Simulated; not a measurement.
Here is the system:

```
ZnO
1.0
    0.01117     2.28362     2.28362
    2.28362     0.01117     2.28362
    2.28362     2.28362     0.01117
Zn O
1 1
Cartesian
 -0.00260  -0.00260  -0.00260
  3.43641   3.43641   3.43641
```

These are r2SCAN with spin-orbit coupling, rigid bands (plane waves, PAW) values and carry that method's errors. Condition of this run: uniaxial stress along [111] of -1 GPa (compression positive) (the target of the relaxation). Cell: cell and atoms relaxed with r2SCAN, then loaded as said.

What conductivity effective mass do dilute electrons have at 300 K?

0.195 mₑ.

What conductivity effective mass do dilute holes have at 300 K?

1.77 mₑ.

And the band gap?

1.10 eV at this level; semilocal functionals usually fall short of the measured gap.

Rigid bands, one relaxation time for all states, no polarons.

ZnO under load (space group R3m) is not the form stable at room temperature and pressure; it is a metastable, high-pressure, high- or low-temperature or hypothetical form.
